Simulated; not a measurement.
## How far to go with the k-point mesh: C (P3m1, 4 atoms in the cell)

```yaml
crystal:
  lattice:
    - [1.23369, -2.13681, 0.00000]
    - [1.23369, 2.13681, 0.00000]
    - [0.00000, 0.00000, 6.73013]
  atoms:
    - { symbol: C, position: [0.00000, 0.00000, 0.25743] }
    - { symbol: C, position: [0.00000, 0.00000, 0.75000] }
    - { symbol: C, position: [0.33333, 0.66667, 0.25000] }
    - { symbol: C, position: [0.66667, 0.33333, 0.75000] }
```

Level of theory: PBEsol, default PAW files made with PBE (plane waves).

Base settings: basis.ecutwfc = 420 eV; kpoints.mp_grid.grid = 15 15 5; hamiltonian.xc = pbesol; hamiltonian.pseudopotentials = {kind: paw} (the program's default PAW files); scf.occupations.method = gaussian; scf.occupations.width = 0.1 eV.

The second cell is the first with its lattice scaled by 0.98.

Only quantities that move along the ladder and can be compared are tabulated.

The count of work is k-points × plane waves × bands × iterations; it is no time. 

The starting cell has typed, rounded lattice constants, without a prior relaxation at this level. Its lattice was rescaled by up to half a per cent. One atom was moved a little off its site on purpose. The program's pressure includes its estimate of the finite-basis (Pulay) stress.

Steps (kpoints.mp_grid.grid): 3 3 1; 4 4 2; 5 5 2; 6 6 2; 7 7 2; 7 7 3; 8 8 3; 9 9 3; 10 10 3; 11 11 4; 12 12 4; 13 13 4; 14 14 5; 15 15 5; 16 16 5; 18 18 6; 20 20 7; 22 22 7; 27 27 9; 30 30 10; 33 33 11; 37 37 12; 41 41 13; 45 45 15; 50 50 16.

### Question
What is the coarsest kpoints.mp_grid.grid that holds the forces within 0.01 eV/Å of the last step, with all finer ones?

### Answer
7 7 2, at 0.0045 of the last step's count of work; the step before is off by 0.057 eV/Å.

### Question
What is the coarsest kpoints.mp_grid.grid that holds the free energy within 2 meV/atom of the last step, with all finer ones?

### Answer
10 10 3, at 0.010 of the last step's count of work; the step before is off by 4.1 meV/atom.

### Question
What is the coarsest kpoints.mp_grid.grid that holds the energy of the compressed cell less the first within 2 meV/atom of the last step, with all finer ones?

### Answer
4 4 2, at 0.0026 of the last step's count of work; the step before is off by 8.0 meV/atom.

| kpoints.mp_grid.grid | free energy less the last step's (meV/atom) | energy of the compressed cell less the first (meV/atom) | pressure (GPa) | largest difference of a force vector from the last step's (eV/Å) | count of work / last |
|---|---|---|---|---|---|
| 3 3 1 | 245.49 | 28.18 | -0.33 | 0.040 | 0.0011 |
| 4 4 2 | -14.33 | 18.61 | -3.10 | 0.026 | 0.0026 |
| 5 5 2 | 9.33 | 20.67 | -2.49 | 0.005 | 0.0028 |
| 6 6 2 | 19.65 | 21.11 | -2.34 | 0.057 | 0.0039 |
| 7 7 2 | -5.08 | 20.13 | -2.64 | 0.005 | 0.0045 |
| 7 7 3 | -5.24 | 19.98 | -2.65 | 0.005 | 0.0056 |
| 8 8 3 | -0.63 | 20.10 | -2.61 | 0.001 | 0.0070 |
| 9 9 3 | 4.11 | 20.30 | -2.55 | 0.009 | 0.0087 |
| 10 10 3 | -1.37 | 20.15 | -2.60 | 0.002 | 0.010 |
| 11 11 4 | -0.59 | 20.07 | -2.61 | 0.001 | 0.016 |
| 12 12 4 | 1.52 | 20.22 | -2.57 | 0.008 | 0.019 |
| 13 13 4 | -0.40 | 20.15 | -2.58 | 0.001 | 0.022 |
| 14 14 5 | -0.39 | 20.14 | -2.60 | 0.000 | 0.029 |
| 15 15 5 | 0.57 | 20.19 | -2.58 | 0.003 | 0.033 |
| 16 16 5 | -0.13 | 20.20 | -2.58 | 0.001 | 0.037 |
| 18 18 6 | 0.26 | 20.17 | -2.58 | 0.002 | 0.057 |
| 20 20 7 | -0.15 | 20.14 | -2.59 | 0.000 | 0.077 |
| 22 22 7 | 0.04 | 20.17 | -2.58 | 0.000 | 0.092 |
| 27 27 9 | 0.02 | 20.16 | -2.59 | 0.001 | 0.17 |
| 30 30 10 | 0.01 | 20.16 | -2.59 | 0.000 | 0.24 |
| 33 33 11 | 0.00 | 20.16 | -2.59 | 0.000 | 0.31 |
| 37 37 12 | 0.02 | 20.17 | -2.58 | 0.000 | 0.42 |
| 41 41 13 | -0.01 | 20.17 | -2.58 | 0.000 | 0.55 |
| 45 45 15 | 0.00 | 20.16 | -2.59 | 0.000 | 0.76 |
| 50 50 16 | 0.00 | 20.16 | -2.58 | 0.000 | 1.0 |

The energy difference between the two cells stays within 1 meV/atom of the last step's from 5 5 2 on, the total only from 13 13 4 on: much of the error is common to both cells and cancels.

Two neighbours can agree and both be off: 7 7 2 and 7 7 3 differ by 0.16 meV/atom in the free energy, yet lie about 5.2 meV/atom from the last step.

Keys are those of the program.
